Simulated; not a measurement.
A self-consistent single point of Hf (P-1, 2 atoms in the cell) with the unnamed code.

Computed with PBE (plane waves, PAW; the unnamed code).

The change in words: atoms moved at random. Reference geometry:
```
CELL_PARAMETERS angstrom
      1.57857    -2.73417     0.00000
      1.57857     2.73417     0.00000
      0.00000     0.00000     4.99798
ATOMIC_POSITIONS crystal
  Hf 0.33333 0.66667 0.25000
  Hf 0.66667 0.33333 0.75000
```

Reference input (self-consistent single point, DFT, PBE, plane waves, default PAW files): kpoints.mp_grid.grid = 8 8 5; hamiltonian.xc = pbe; hamiltonian.pseudopotentials = {kind: paw} (the program's default PAW files); scf.occupations.method = gaussian; scf.occupations.width = 0.0073 Ry. This run's input differs from it in these lines:

Unnamed-code input:
```diff
@@ -6,4 +6,4 @@
   atoms:
-    - { symbol: Hf, position: [0.333333, 0.666667, 0.250000] }
-    - { symbol: Hf, position: [0.666667, 0.333333, 0.750000] }
+    - { symbol: Hf, position: [0.334878, 0.669116, 0.247848] }
+    - { symbol: Hf, position: [0.665122, 0.330884, 0.752152] }
 kpoints:
```

Log, with long lists cut:

```
SCF iter   1: F=—  HF=-31442.701515 eV  |F-HF|=—  |Δ(HF+E_count)|=         —  Δρ=3.52e-3  dr2=3.21e-3  ethr=1.77e-3  ⟨swp⟩=4.6  Hψ=17112  notcnv=0
all-band conjugate gradients solve this SCF's bands
preconditioner: auto → Resta (q_TF=auto, 2.815 Å⁻¹)
SCF iter   2: F=—  HF=-31442.701416 eV  |F-HF|=—  |Δ(HF+E_count)|=   9.92e-5  Δρ=2.13e-3  dr2=1.20e-3  ethr=6.17e-6  ⟨swp⟩=2.0  Hψ=7160  notcnv=0
SCF iter   3: F=—  HF=-31442.701556 eV  |F-HF|=—  |Δ(HF+E_count)|=   1.40e-4  Δρ=3.75e-4  dr2=5.64e-5  ethr=2.30e-6  ⟨swp⟩=2.0  Hψ=7946  notcnv=0
SCF iter   4: F=—  HF=-31442.701484 eV  |F-HF|=—  |Δ(HF+E_count)|=   7.22e-5  Δρ=1.89e-4  dr2=8.85e-6  ethr=1.08e-7  ⟨swp⟩=2.0  Hψ=9269  notcnv=0
SCF iter   5: F=—  HF=-31442.701496 eV  |F-HF|=—  |Δ(HF+E_count)|=   1.27e-5  Δρ=3.60e-5  dr2=2.72e-7  ethr=1.70e-8  ⟨swp⟩=3.0  Hψ=9294  notcnv=0
SCF iter   6: F=-31442.701496 eV  HF=-31442.701496 eV  |F-HF|=4.37e-9  |Δ(HF+E_count)|=   1.37e-7  Δρ=7.77e-6  dr2=1.27e-8  ethr=1.92e-10  ⟨swp⟩=7.5  Hψ=23710  notcnv=0
SCF 1 converged in 6 iterations: F = -31442.701496 eV  dr2 = 1.27e-8
Free energy (F): -31442.701496 eV
Internal energy: -31442.695104 eV  (E = F + TS)
E sigma→0 (E₀):  -31442.698300 eV
Entropy (-TS):   -0.006393 eV (-3.196 meV/atom)
Fermi energy:    20.780573 eV
--- Forces (eV/Å), atoms counted from 1 ---
  atom   1  Hf    -0.02886871    -0.01138552     0.08529248
  atom   2  Hf     0.02886871     0.01138552    -0.08529248
--- Stress (GPa, compression-positive) ---
        5.286880       0.136160      -0.013192
        0.136160       5.179080      -0.005243
       -0.013192      -0.005243       5.342660
  P = ⅓ Tr σ = 5.2695 GPa (52.695 kbar)
  The stress holds the Pulay correction. Without it, at fixed plane waves, as pw.x and ABINIT print it: P = 5.2221 GPa
```

The run converged in 6 iterations. Against the reference run the free energy is nearly the same (within 1 meV/atom), the pressure moves little (5.25 to 5.27 GPa) and the largest force goes from 0.000 to 0.091 eV/Å.

The starting cell has typed, rounded lattice constants, without a prior relaxation at this level. Its lattice was rescaled by a random factor within 2.5 % of one. For this run, on top of that: atoms moved at random. With a pressure of about 5 GPa the cell is away from its equilibrium volume at this level. The unnamed code's pressure includes its estimate of the finite-basis (Pulay) stress.
